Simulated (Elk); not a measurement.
## Converging the basis cutoff: BN (R3m, 2 atoms in the cell)

```
CELL_PARAMETERS angstrom
      0.00000     1.79846     1.79846
      1.79846     0.00000     1.79846
      1.79846     1.79846     0.00000
ATOMIC_POSITIONS crystal
  B  0.00803 0.00803 0.00803
  N  0.25000 0.25000 0.25000
```

Computed with PBE, all-electron FP-LAPW, Elk's shipped species files, default APW+lo basis (Elk 10.2.4).

Base settings: xctype = 20; rgkmax = 7; stype = 3; swidth = 0.000734986 Ha; ngridk = 4 4 4.

The mesh stays at the base's, so the ladder's end is converged at best in this setting alone.

Only quantities that move along the ladder and can be compared are tabulated.

The starting cell has typed, rounded lattice constants, without a prior relaxation at this level. Its lattice was rescaled by up to half a per cent. One atom was moved a little off its site on purpose. Values depend on the basis (sphere radii, cutoffs, local orbitals), which need not be converged. A gap is left out here, as mesh or smearing make it unsure.

```csv
rgkmax,free energy less the last step's (meV/atom)
4.14,1320.35
4.43,783.33
4.7,523.28
4.95,367.02
5.19,252.96
5.42,166.69
5.86,72.17
6.26,33.48
6.64,15.85
7,8.24
7.34,4.67
7.67,2.38
8.13,0.56
8.57,0.00
```

Coarsest rgkmax that holds the free energy within 2 meV/atom of the last step, with all finer ones: 8.13; the step before is off by 2.4 meV/atom.

Left out of this page: 1 run of the series failed or unconverged.
